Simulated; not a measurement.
A set of related cells and their Bader charge of Au.

Cell A: a supercell of 64 sites of Pb (fcc, Fm-3m) with Au on a Pb site (12 Pb at 3.40 Å); spin state with PBE: run without spin, k-point mesh 3×3×3.
```
AuPb63
1.0
   14.02654     0.00000     0.00000
    7.01327    12.14734     0.00000
    7.01327     4.04911    11.45262
Au Pb
1 63
Direct
  0.00000   0.00000   0.00000
  0.00000   0.00000   0.24230
  0.00000   0.00000   0.50000
  0.00000   0.00000   0.75770
  0.00000   0.24230   0.00000
  0.00019   0.24947   0.24947
  0.00019   0.24947   0.50087
  0.00000   0.24230   0.75770
  0.00000   0.50000   0.00000
  0.00019   0.50087   0.24947
  0.00000   0.50000   0.50000
  0.99981   0.49913   0.75053
  0.00000   0.75770   0.00000
  0.00000   0.75770   0.24230
  0.99981   0.75053   0.49913
  0.99981   0.75053   0.75053
  0.24230   0.00000   0.00000
  0.24947   0.00019   0.24947
  0.24947   0.00019   0.50087
  0.24230   0.00000   0.75770
  0.24947   0.24947   0.00019
  0.25000   0.25000   0.25000
  0.24947   0.24947   0.50087
  0.24965   0.24965   0.75035
  0.24947   0.50087   0.00019
  0.24947   0.50087   0.24947
  0.24905   0.50000   0.50000
  0.24905   0.50000   0.75095
  0.24230   0.75770   0.00000
  0.24965   0.75035   0.24965
  0.24905   0.75095   0.50000
  0.24965   0.75035   0.75035
  0.50000   0.00000   0.00000
  0.50087   0.00019   0.24947
  0.50000   0.00000   0.50000
  0.49913   0.99981   0.75053
  0.50087   0.24947   0.00019
  0.50087   0.24947   0.24947
  0.50000   0.24905   0.50000
  0.50000   0.24905   0.75095
  0.50000   0.50000   0.00000
  0.50000   0.50000   0.24905
  0.50000   0.50000   0.50000
  0.50000   0.50000   0.75095
  0.49913   0.75053   0.99981
  0.50000   0.75095   0.24905
  0.50000   0.75095   0.50000
  0.49913   0.75053   0.75053
  0.75770   0.00000   0.00000
  0.75770   0.00000   0.24230
  0.75053   0.99981   0.49913
  0.75053   0.99981   0.75053
  0.75770   0.24230   0.00000
  0.75035   0.24965   0.24965
  0.75095   0.24905   0.50000
  0.75035   0.24965   0.75035
  0.75053   0.49913   0.99981
  0.75095   0.50000   0.24905
  0.75095   0.50000   0.50000
  0.75053   0.49913   0.75053
  0.75053   0.75053   0.99981
  0.75035   0.75035   0.24965
  0.75053   0.75053   0.49913
  0.75000   0.75000   0.75000
```

Cell B: a supercell of 64 sites of Pb (fcc, Fm-3m) with Au off the lattice sites (6 Pb at 2.82 Å); spin state with PBE: run without spin, k-point mesh 3×3×3.
```xyz
65
Lattice="14.0265 0.0000 0.0000 7.0133 12.1473 0.0000 7.0133 4.0491 11.4526" Properties=species:S:1:pos:R:3 pbc="T T T"
Pb    -0.0179    -0.0103    -0.0073
Pb     1.5136     0.8739     3.0589
Pb     3.5066     2.0246     5.7482
Pb     5.2466     3.0291     8.6003
Pb     1.5136     3.1753    -0.1958
Pb     3.5066     4.3259     3.0589
Pb     5.2899     5.0722     5.7706
Pb     6.9890     6.0531     8.5452
Pb     3.5066     6.0943    -0.0073
Pb     5.2899     7.1313     2.8586
Pb    21.0325     8.1025     5.7293
Pb     8.7722     9.1418     8.5452
Pb     5.2466     9.1182    -0.0109
Pb     6.9890    10.0742     2.8586
Pb     8.7722    11.1038     5.7706
Pb    10.5199    12.1627     8.6003
Pb     3.5066    -0.2768    -0.1958
Pb     5.4997     0.8739     3.0589
Pb     7.0376     2.0451     5.7706
Pb     8.7367     3.0261     8.5452
Pb     5.4997     3.1753    -0.1958
Pb     7.0311     4.0594     2.8704
Pb     8.7799     5.0691     5.7154
Pb    10.5199     6.0737     8.5676
Pb     7.0376     6.1223     0.0046
Pb     8.7799     7.0783     2.8740
Pb    10.5199     8.0828     5.7154
Pb    12.2676     9.1418     8.5452
Pb     8.7367     9.0652     0.0046
Pb    10.5199    10.1022     2.8704
Pb    12.2676    11.1038     5.7706
Pb    14.0339    12.1431     8.5865
Pb     7.0311    -0.0103    -0.0073
Pb     8.8208     1.0155     2.8586
Pb    17.5332    14.1634     5.7293
Pb    12.3031     3.0261     8.5452
Pb     8.8208     3.0336     0.0046
Pb    10.5199     4.0645     2.8740
Pb    12.2599     5.0691     5.7154
Pb    14.0508     6.0531     8.5452
Pb    10.5199     6.0737    -0.0090
Pb    12.2599     7.0783     2.8740
Pb    14.0339     8.1025     5.7293
Pb    15.7900     9.1164     8.5812
Pb    12.3031     9.0652     0.0046
Pb    14.0508    10.0742     2.8586
Pb    15.7900    11.1292     5.7346
Pb    17.5332    12.1356     8.5812
Pb    10.5199    -0.0154    -0.0109
Pb    12.2190     1.0155     2.8586
Pb    14.0022     2.0451     5.7706
Pb    15.7932     3.0291     8.6003
Pb    12.2190     3.0336     0.0046
Pb    14.0087     4.0594     2.8704
Pb    15.7499     5.0722     5.7706
Pb    17.5332     6.0822     8.5865
Pb    14.0022     6.1223     0.0046
Pb    15.7499     7.1313     2.8586
Pb    17.5332     8.1099     5.7346
Pb    19.2763     9.1164     8.5812
Pb    15.7932     9.1182    -0.0109
Pb    17.5332    10.1228     2.8722
Pb    19.2763    11.1292     5.7346
Pb    21.0325    12.1431     8.5865
Au     3.5066     2.0246     1.4316
```

All numbers come from an electronic-structure code, plane waves with PAW, the program's default PAW set, cutoff 420 eV. The structures are at rest with PBE+D3(BJ), within the held lattices; other levels are single points on them. Neutral cells; Fermi-Dirac smearing of at most 0.10 eV in the solids, energies taken to zero width. The lattices are those relaxed with PBE+D3(BJ), so at other levels the solids can be strained. Larger cells are relaxed from a start prepared with the learned potential CHGNet, on a coarser mesh till forces fall under 0.03 eV/Å, which some starts already meet. The structures are the rest points that the relaxations reached, not proven lowest. Spin-orbit coupling is left out. Values are for these cell sizes. A dispersion term ran beside these levels; it doesn't touch the electrons. Electrons of density maxima off the nuclei are shared among the atoms. Mean over the atoms, with the range where they differ; positive means electrons lost.

### Question
Predict the Bader charge of Au (e) of each cell with PBE.

### Answer
```
system    PBE
------  -----
A       -0.68
B       -0.73
```

With PBE the value of A exceeds that of B by 0.05 e.
